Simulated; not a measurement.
Mg, response to strain

The parent structure is Mg in the hcp (Mg type) structure (space group P6_3/mmc, No. 194; a = 3.175 Å, c = 5.163 Å; relaxed with 0.1 eV smearing). Axes: x lies along a and z along c of the hexagonal cell.

Strains are applied to the cell and any free atomic positions relax.

Method: PBEsol/PAW, scalar-relativistic without spin-orbit coupling.

Candidates:
(a) tensor shear ε_xz = +2.00 %
(b) tensor shear ε_xz = +1.43 %
(c) tensor shear ε_xz = +0.57 %

Notes on the quantities. energy relative to the base: free energy F.

Order them by energy relative to the base, lowest first.

(c) tensor shear ε_xz = +0.57 % (+0.2 meV/atom), (b) tensor shear ε_xz = +1.43 % (+1.1 meV/atom), (a) tensor shear ε_xz = +2.00 % (+2.1 meV/atom)

Whether these cells are dynamically stable was not tested.
